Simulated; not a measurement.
Step 3 of the relaxation of F on the O site in beta Ga2O3, charge +1: positions (Å) and forces (eV/Å). Calculation: PBE, PAW (plane waves to 420 eV). Γ-point k-points, no spin polarisation. The relaxation began from host sites, with small random moves. Other starts of this defect can end lower.

```
160
Lattice="12.4550 0.0000 0.0019 0.0000 12.3337 0.0000 -2.7845 0.0000 11.4200" Properties=species:S:1:pos:R:3:forces:R:3 pbc="T T T"
Ga     0.1618    -0.1186     4.5901    0.0965   -0.1052   -0.0388
Ga     1.5386     1.5405     1.7765    0.0049    0.0111    0.0141
Ga     3.3189    -0.0034     3.9026   -0.0743    0.0255   -0.0206
Ga     4.8188     1.5421     1.1623   -0.0305   -0.0032    0.0121
Ga     6.1820     1.5405     4.5556   -0.0182    0.0086    0.0295
Ga     7.7358    -0.0128     1.7697   -0.0122    0.0015   -0.0085
Ga     9.3391     1.5434     3.8883   -0.0287    0.0039   -0.1260
Ga    11.0495     0.0028     1.1804    0.0072   -0.0222   -0.0650
F     -0.8080     1.5494     4.2550   -0.2466   -0.0382    0.1117
O      1.8620    -0.0014     0.6256    0.0292   -0.0159   -0.0135
O      1.3925     0.0067     3.2205   -0.0135   -0.0150    0.0054
O      3.4543     1.5401     2.4801    0.0271    0.0151   -0.0514
O      2.9574     1.5440     5.0760   -0.0174   -0.0075    0.0516
O      5.8027    -0.0060     1.4623    0.0259    0.0071   -0.0086
O      5.2319    -0.0139     4.2392    0.0272   -0.0048    0.0146
O      8.0914     1.5426     0.6276   -0.0026   -0.0012   -0.0010
O      7.5260     1.5402     3.2161    0.0400    0.0050    0.0042
O      9.6725     0.0283     2.4944    0.0078    0.0741    0.1164
O      9.2522     0.0319     5.0757    0.0089    0.0590    0.0093
O     12.0322     1.5403     1.5442    0.0437    0.0167   -0.0022
Ga    -1.3875    -0.0027    10.2479   -0.0223    0.0249    0.0046
Ga     0.1401     1.5464     7.5531    0.0407   -0.0161    0.0430
Ga     1.9133    -0.0042     9.6312   -0.0215    0.0256   -0.0407
Ga     3.4233     1.5429     6.8810   -0.0062    0.0006   -0.0362
Ga     4.8488     1.5416    10.2436    0.0093    0.0005   -0.0052
Ga     6.3682    -0.0018     7.5066    0.0080    0.0218    0.0065
Ga     8.1301     1.5424     9.6259    0.0276   -0.0115    0.0292
Ga     9.6678     0.0063     6.8955   -0.0087   -0.0348    0.0431
O     -2.3814     1.5421     9.9641    0.0125    0.0027   -0.0214
O      0.4894     0.0120     6.3678    0.0124   -0.0391   -0.0291
O     -0.0175     0.0014     8.9416    0.0047   -0.0185    0.0038
O      2.0606     1.5443     8.1968    0.0230   -0.0055    0.0322
O      1.5571     1.5426    10.7907    0.0028    0.0004    0.0142
O      4.4248     0.0022     7.1668    0.0204   -0.0165    0.0112
O      3.8525    -0.0004     9.9514   -0.0073   -0.0126    0.0067
O      6.7178     1.5413     6.3279    0.0182   -0.0014    0.0024
O      6.2169     1.5407     8.9335   -0.0205    0.0096   -0.0024
O      8.2951     0.0048     8.1929   -0.0147   -0.0040   -0.0055
O      7.7976     0.0049    10.8052   -0.0151   -0.0302   -0.0295
O     10.6711     1.5448     7.1758    0.0134   -0.0070   -0.0786
Ga     0.1649     3.2112     4.5847    0.1046    0.1099   -0.0222
Ga     1.5348     4.6386     1.7723   -0.0032   -0.0408    0.0559
Ga     3.3238     3.0888     3.9015   -0.1050   -0.0282   -0.0228
Ga     4.8158     4.6348     1.1675   -0.0316   -0.0145    0.0262
Ga     6.2437     4.6346     4.5388    0.0129   -0.0130   -0.0129
Ga     7.7365     3.0985     1.7704   -0.0069   -0.0081   -0.0157
Ga     9.5310     4.6216     3.9083    0.0069    0.0465   -0.0399
Ga    11.0462     3.0772     1.1797    0.0243    0.0127   -0.0516
O     -0.9672     4.6201     4.2449   -0.0070    0.0155   -0.0074
O      1.8662     3.0824     0.6246    0.0176    0.0205   -0.0363
O      1.3940     3.0752     3.2163    0.0053    0.0406    0.0076
O      3.4460     4.6264     2.4807    0.0399    0.0183   -0.0343
O      2.9270     4.6173     5.0826   -0.0200    0.0137    0.0238
O      5.8038     3.0891     1.4658    0.0122    0.0077   -0.0131
O      5.2352     3.0983     4.2446    0.0111    0.0095   -0.0023
O      8.1143     4.6266     0.6183   -0.0106    0.0236    0.0058
O      7.6090     4.6077     3.2251    0.0055    0.0344    0.0167
O      9.6709     3.0554     2.4956    0.0223   -0.0757    0.1050
O      9.2447     3.0571     5.0744    0.0240   -0.0554    0.0169
O     12.0412     4.6191     1.4787   -0.0222    0.0360   -0.0115
Ga    -1.3859     3.0861    10.2464   -0.0233   -0.0268    0.0181
Ga     0.1394     4.6472     7.5326    0.0266   -0.0459   -0.0316
Ga     1.9138     3.0892     9.6306   -0.0070   -0.0275   -0.0338
Ga     3.4296     4.6255     6.8782   -0.0404   -0.0211   -0.0087
Ga     4.8503     4.6279    10.2405    0.0114   -0.0260   -0.0077
Ga     6.3706     3.0856     7.5048    0.0063   -0.0212    0.0067
Ga     8.1320     4.6287     9.6239    0.0023   -0.0702    0.0508
Ga     9.6692     3.0823     6.8913   -0.0313    0.0311    0.0709
O     -2.3797     4.6259     9.9466    0.0032    0.0195   -0.0021
O      0.4926     3.0780     6.3621    0.0036    0.0397    0.0126
O     -0.0161     3.0853     8.9389   -0.0075    0.0214    0.0139
O      2.0620     4.6237     8.1938    0.0148    0.0330    0.0268
O      1.5547     4.6286    10.7941    0.0069    0.0181    0.0067
O      4.4273     3.0822     7.1686    0.0145    0.0229    0.0085
O      3.8526     3.0843     9.9552   -0.0016    0.0210   -0.0016
O      6.7287     4.6217     6.3297   -0.0016    0.0181   -0.0079
O      6.2184     4.6181     8.9310   -0.0132    0.0283   -0.0059
O      8.2969     3.0782     8.1931   -0.0132    0.0204   -0.0242
O      7.7951     3.0792    10.8048   -0.0122    0.0272   -0.0352
O     10.6608     4.6270     7.1664   -0.0286    0.0043    0.0086
Ga     0.0089     6.1907     4.5361   -0.0021   -0.0291   -0.0088
Ga     1.5326     7.7073     1.7836   -0.0047    0.0091    0.0583
Ga     3.2902     6.1702     3.9159   -0.0440   -0.0317   -0.0131
Ga     4.8239     7.7092     1.1751   -0.0244   -0.0025    0.0150
Ga     6.2277     7.7086     4.5335   -0.0054    0.0012    0.0125
Ga     7.7671     6.1710     1.7878   -0.0022   -0.0383    0.0251
Ga     9.5078     7.7114     3.9241    0.0462   -0.0005   -0.0152
Ga    11.0450     6.1646     1.1704    0.0460   -0.0163    0.0128
O     -0.9992     7.7119     4.2333   -0.0533    0.0007    0.0017
O      1.8749     6.1693     0.6142    0.0178    0.0137   -0.0259
O      1.3707     6.1661     3.2213    0.0222    0.0103   -0.0166
O      3.4484     7.7083     2.4828    0.0247    0.0026   -0.0188
O      2.9445     7.7087     5.0867    0.0098    0.0052    0.0117
O      5.8229     6.1675     1.4702    0.0150    0.0137   -0.0052
O      5.2325     6.1642     4.2407    0.0238    0.0199    0.0081
O      8.1180     7.7099     0.6235   -0.0060   -0.0034   -0.0094
O      7.6048     7.7092     3.2270    0.0033    0.0019   -0.0095
O      9.6830     6.1533     2.4911   -0.0143    0.0208   -0.0236
O      9.1884     6.1554     5.0849   -0.0069    0.0024    0.0020
O     12.0434     7.7068     1.4681   -0.0214   -0.0065   -0.0127
Ga    -1.3869     6.1701    10.2394   -0.0185   -0.0134    0.0026
Ga     0.1448     7.7106     7.5040    0.0171    0.0108   -0.0636
Ga     1.9112     6.1720     9.6308   -0.0036   -0.0253   -0.0364
Ga     3.4316     7.7097     6.8817   -0.0097    0.0038    0.0031
Ga     4.8533     7.7085    10.2466   -0.0066    0.0040   -0.0156
Ga     6.3739     6.1697     7.4982    0.0011   -0.0258   -0.0061
Ga     8.1278     7.7083     9.6250    0.0045    0.0105    0.0137
Ga     9.6542     6.1697     6.8846    0.0402   -0.0170   -0.0074
O     -2.3845     7.7089     9.9466    0.0129   -0.0054   -0.0051
O      0.4885     6.1677     6.3286   -0.0068    0.0091    0.0312
O     -0.0144     6.1675     8.9328   -0.0076    0.0252    0.0116
O      2.0612     7.7099     8.1936    0.0175   -0.0036    0.0215
O      1.5589     7.7085    10.7995    0.0069   -0.0019    0.0063
O      4.4299     6.1649     7.1678    0.0095    0.0130    0.0053
O      3.8519     6.1680     9.9527    0.0167    0.0176    0.0040
O      6.7200     7.7104     6.3249   -0.0012   -0.0064    0.0004
O      6.2149     7.7097     8.9283   -0.0134   -0.0086    0.0134
O      8.2903     6.1660     8.1943   -0.0133    0.0091    0.0013
O      7.7855     6.1650    10.7968   -0.0083    0.0125   -0.0174
O     10.6572     7.7106     7.1711   -0.0378    0.0035   -0.0064
Ga     0.0108     9.2330     4.5358   -0.0279    0.0371   -0.0022
Ga     1.5342    10.7767     1.7760   -0.0167    0.0304    0.0346
Ga     3.2911     9.2473     3.9158   -0.0471    0.0326   -0.0115
Ga     4.8127    10.7834     1.1668   -0.0260    0.0081    0.0202
Ga     6.2397    10.7848     4.5384    0.0308   -0.0052   -0.0136
Ga     7.7653     9.2490     1.7884    0.0009    0.0356    0.0230
Ga     9.5319    10.8023     3.9057    0.0118   -0.0648   -0.0241
Ga    11.0436     9.2468     1.1703    0.0588    0.0454    0.0101
O     -0.9664    10.8042     4.2467   -0.0070   -0.0234   -0.0191
O      1.8768     9.2470     0.6152    0.0101   -0.0229   -0.0244
O      1.3712     9.2517     3.2216    0.0307   -0.0133   -0.0215
O      3.4441    10.7932     2.4803    0.0440   -0.0371   -0.0290
O      2.9301    10.8005     5.0824   -0.0380   -0.0184    0.0293
O      5.8213     9.2514     1.4708    0.0121   -0.0125   -0.0052
O      5.2323     9.2526     4.2406    0.0191   -0.0121    0.0050
O      8.1106    10.7929     0.6181    0.0009   -0.0295    0.0129
O      7.6088    10.8108     3.2265   -0.0007   -0.0236    0.0130
O      9.6820     9.2645     2.4882   -0.0235   -0.0144    0.0059
O      9.1904     9.2682     5.0828   -0.0109   -0.0086    0.0134
O     12.0410    10.7930     1.4772   -0.0167   -0.0396   -0.0018
Ga    -1.3875     9.2474    10.2412   -0.0077    0.0141   -0.0027
Ga     0.1351    10.7742     7.5359    0.0393    0.0469   -0.0284
Ga     1.9107     9.2446     9.6300   -0.0019    0.0351   -0.0334
Ga     3.4251    10.7929     6.8799   -0.0194    0.0233   -0.0201
Ga     4.8480    10.7892    10.2407    0.0117    0.0281   -0.0108
Ga     6.3739     9.2507     7.4979   -0.0087    0.0196    0.0040
Ga     8.1310    10.7880     9.6269    0.0055    0.0765    0.0292
Ga     9.6539     9.2520     6.8831    0.0269    0.0069    0.0070
O     -2.3796    10.7910     9.9451   -0.0034   -0.0197    0.0073
O      0.4858     9.2564     6.3284    0.0040   -0.0256    0.0500
O     -0.0153     9.2497     8.9327   -0.0125   -0.0211    0.0217
O      2.0590    10.7949     8.1946    0.0145   -0.0249    0.0274
O      1.5549    10.7888    10.7923    0.0039   -0.0192    0.0242
O      4.4280     9.2553     7.1702    0.0150   -0.0266    0.0001
O      3.8516     9.2486     9.9535    0.0044   -0.0194    0.0021
O      6.7254    10.7974     6.3297    0.0020   -0.0088   -0.0212
O      6.2172    10.7997     8.9333   -0.0064   -0.0253   -0.0193
O      8.2895     9.2544     8.1944   -0.0034   -0.0219   -0.0104
O      7.7844     9.2514    10.7972   -0.0067   -0.0243   -0.0247
O     10.6588    10.7938     7.1691   -0.0261    0.0154    0.0037
```

The cell's energy here lies 0.016 eV above the relaxed end, reached after 6 steps.
